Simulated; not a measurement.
**Pressure series in HfO2**

Consider HfO2 in the rutile structure (space group P4_2/mnm, No. 136; a cell from a computed database, its experimental status unchecked).

```yaml
crystal:
  lattice:
    - [4.83011, 0.00000, 0.00000]
    - [0.00000, 4.83011, 0.00000]
    - [0.00000, 0.00000, 3.20974]
  atoms:
    - { symbol: Hf, position: [0.00000, 0.00000, 0.00000] }
    - { symbol: Hf, position: [0.50000, 0.50000, 0.50000] }
    - { symbol: O, position: [0.19497, 0.80503, 0.50000] }
    - { symbol: O, position: [0.80503, 0.19497, 0.50000] }
    - { symbol: O, position: [0.69497, 0.69497, 0.00000] }
    - { symbol: O, position: [0.30503, 0.30503, 0.00000] }
```

Cell and atoms are relaxed at each pressure.

Calculations: PBEsol (plane waves to 420 eV, PAW, no spin-orbit coupling).

| variant | electron mass | shortest interatomic distance | c/a ratio | band gap |
|---|---|---|---|---|
| base | 0.61 mₑ along c, 0.79 mₑ across (at Γ) | 2.084 Å | 0.665 | 3.89 eV |
| pressure −2 GPa | 0.60 mₑ along c, 0.79 mₑ across (at Γ) | 2.090 Å | 0.663 | 3.87 eV |
| pressure −1 GPa | 0.61 mₑ along c, 0.83 mₑ across (at Γ) | 2.088 Å | 0.664 | 3.88 eV |
| pressure 0.3 GPa | 0.60 mₑ along c, 0.77 mₑ across (at Γ) | 2.082 Å | 0.665 | 3.90 eV |
| pressure 0.7 GPa | 0.60 mₑ along c, 0.82 mₑ across (at Γ) | 2.081 Å | 0.665 | 3.90 eV |
| pressure 1.5 GPa | 0.60 mₑ along c, 0.78 mₑ across (at Γ) | 2.077 Å | 0.665 | [?] |
| pressure 3 GPa | 0.60 mₑ along c, 0.78 mₑ across (at Γ) | 2.072 Å | 0.666 | 3.93 eV |
| pressure 5 GPa | 0.60 mₑ along c, 0.77 mₑ across (at Γ) | 2.064 Å | 0.667 | 3.96 eV |
| pressure 7.5 GPa | 0.60 mₑ along c, 0.77 mₑ across (at Γ) | 2.055 Å | 0.669 | [?] |
| pressure 10 GPa | 0.60 mₑ along c, 0.76 mₑ across (at Γ) | 2.047 Å | 0.670 | 4.03 eV |

Fill in the withheld entries from the trend.


- pressure 1.5 GPa, band gap: 3.91 eV
- pressure 7.5 GPa, band gap: 4.00 eV

Spin-orbit coupling, missing from the scalar runs, can matter with Hf. Load acts through the strain it causes; cell and atoms are relaxed under it. Masses are band curvatures over ±0.01 Å⁻¹ around the edge; over so short a step the mass across c carries numerical noise of some hundredths of mₑ, so its jumps between neighbouring pressures are not an effect of pressure. Stability against distortions was not tested. Competing high-pressure phases were not computed. This is not the structure that HfO2 has at room temperature and ambient pressure.

The program is a quantum-chemistry and plane-wave code.
